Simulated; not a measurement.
**AlAs: pressure 18 GPa**

Base system: AlAs in the wurtzite structure (space group P6_3mc, No. 186; a = 4.041 Å, c = 6.643 Å; a model cell, its experimental status unchecked).

It is then changed as follows: a hydrostatic pressure of 18 GPa.

Method: PBE (PAW; 420 eV plane waves; scalar-relativistic without spin-orbit coupling), earlier PAW set. Γ-centred 9×9×5 mesh, Fermi–Dirac width 0.05 eV.

| quantity | base | changed | shift |
|---|---|---|---|
| volume per atom | 23.49 Å³ | 19.57 Å³ | -3.92 Å³ |
| density | 3.60 g/cm³ | 4.32 g/cm³ | +0.72 g/cm³ |
| c/a ratio | 1.644 | 1.650 | +0.006 |
| shortest interatomic distance | 2.478 Å | 2.332 Å | -0.1452 Å |
| enthalpy H = E + PV relative to the base's energy | – | +2.39 eV/atom | – |
| band gap | 1.70 eV | 1.63 eV | -0.07 eV |
| gap character | direct at Γ | indirect, Γ → M | – |
| smallest direct gap | 1.70 eV | 2.33 eV | +0.63 eV |
| width of the top valence band | 2.43 eV | 3.03 eV | +0.60 eV |
| valence-band top at Γ (three highest levels, from the VBM) | 0.00, 0.00, -0.12 eV | 0.00, 0.00, -0.21 eV | – |

Load acts through the strain it causes; cell and atoms are relaxed under it. No phonon test of stability was made. Competing high-pressure phases were not computed. This is not the structure that AlAs has at room temperature and ambient pressure.
